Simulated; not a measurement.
**Computed paths: interstitial Cu in spinel MgAl2O4, charge state +1**

Defect migration in spinel MgAl2O4: interstitial Cu, charge state +1. These are PBE, PAW (plane waves to 420 eV) values and carry that method's errors.

56-site cell at the relaxed PBE lattice, the Γ point alone, smearing 0.01 eV, spin-restricted, no finite-size correction. No zero-point or tunnelling terms. The charge state is imposed; whether it is stable for some Fermi level was not computed. Sites that were not tried may lie lower.

Barriers: single points on a 2×2×2 k-point mesh shifted by half a step at the bands' geometries.

```
Route                                         Start site over the lowest site run (eV)  Hop (Å)  Forward barrier (eV)  Backward barrier (eV)    Neighbours at the start                                       Neighbours at the saddle                        Saddle order  Forward, on the band's own sampling (eV)
--------------------------------------------  ----------------------------------------  -------  --------------------  ---------------------  -------------------------  -------------------------------------------------------------  ----------------------------------  ----------------------------------------
several atoms move together, Cu the farthest                                      0.00     1.10                  0.17                   0.17  Al at 2.24; 2 O at 1.82 Å  2 Al at 2.33; Mg at 2.23; 2 O at 1.90, O at 1.92, O at 2.26 Å  not checked, on a symmetry element                                      0.19
several atoms move together, Cu the farthest                                      0.00     2.11                  0.18                   0.18  Al at 2.24; 2 O at 1.82 Å  2 Al at 2.31; Mg at 2.22; 2 O at 1.88, O at 2.05, O at 2.06 Å  not checked, on a symmetry element                                      0.20
several atoms move together, Cu the farthest                                      0.00     1.80                  0.19                   0.19  Al at 2.24; 2 O at 1.82 Å    Al at 2.25; Mg at 2.22; O at 1.84, O at 1.93, 2 O at 2.07 Å  not checked, on a symmetry element                                      0.20
```

Paths come from nudged elastic bands with a climbing image.  A band can be held on a symmetry element, so unchecked saddle points there may be too high.
